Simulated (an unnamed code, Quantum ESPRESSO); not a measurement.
A Quantum ESPRESSO input for a self-consistent single point of Be3N2 (R3m, 5 atoms in the cell) (DFT, PBEsol, plane waves, SSSP 1.1.2 efficiency (PBE) pseudopotentials):

```fortran
&control
    calculation = 'scf',
    prefix = 'pwscf',
    outdir = './out',
    pseudo_dir = './',
    verbosity = 'high',
    tprnfor = .true.,
    tstress = .true.,
/
&system
    ibrav = 0,
    nat = 5,
    ntyp = 2,
    ecutwfc = 45,
    ecutrho = 360,
    occupations = 'fixed',
    nbnd = 13,
    input_dft = 'pbesol',
/
&electrons
    conv_thr = 1.0e-11,
    mixing_beta = 0.4,
/
ATOMIC_SPECIES
Be     9.0122  be_pbe_v1.4.uspp.F.UPF
N     14.0070  N.pbe-n-radius_5.UPF
CELL_PARAMETERS angstrom
   1.4198051741     0.8197248995     4.8662170000
  -1.4198051741     0.8197248995     4.8662170000
   0.0000000000    -1.6394497990     4.8662170000
ATOMIC_POSITIONS crystal
Be    0.8589970000    0.8589970000    0.8589970000
Be    0.3176900000    0.3176900000    0.3176900000
Be    0.0888100000    0.0888100000    0.0888100000
N     0.2041600000    0.2041600000    0.2041600000
N     0.7084370000    0.7084370000    0.7084370000
K_POINTS automatic
9 9 9  0 0 0
```

Task: Give the unnamed-code input for the same structure, mesh, smearing and functional.

Result: One input that does it (others would too):

Unnamed-code input:
```yaml
# Be3N2
crystal:
  lattice:
    - [1.419805, 0.819725, 4.866217]
    - [-1.419805, 0.819725, 4.866217]
    - [0.000000, -1.639450, 4.866217]
  atoms:
    - { symbol: Be, position: [0.858997, 0.858997, 0.858997] }
    - { symbol: Be, position: [0.317690, 0.317690, 0.317690] }
    - { symbol: Be, position: [0.088810, 0.088810, 0.088810] }
    - { symbol: N, position: [0.204160, 0.204160, 0.204160] }
    - { symbol: N, position: [0.708437, 0.708437, 0.708437] }
kpoints:
  mp_grid:
    grid: [9, 9, 9]
hamiltonian:
  xc: pbesol
  pseudopotentials:
    paw: { folder: ./paw }
    kind: paw
scf:
  occupations:
    method: fixed
output:
  forces: true
  eigenvalues: true
  stress: true
```

Basis settings and potentials, where a program has them, do not carry over. This input uses DFT, PBEsol, plane waves, PAW files made with PBE.

The starting cell comes from a database of computed structures (which also holds hypothetical and non-ambient phases and stackings), without a prior relaxation at this level.
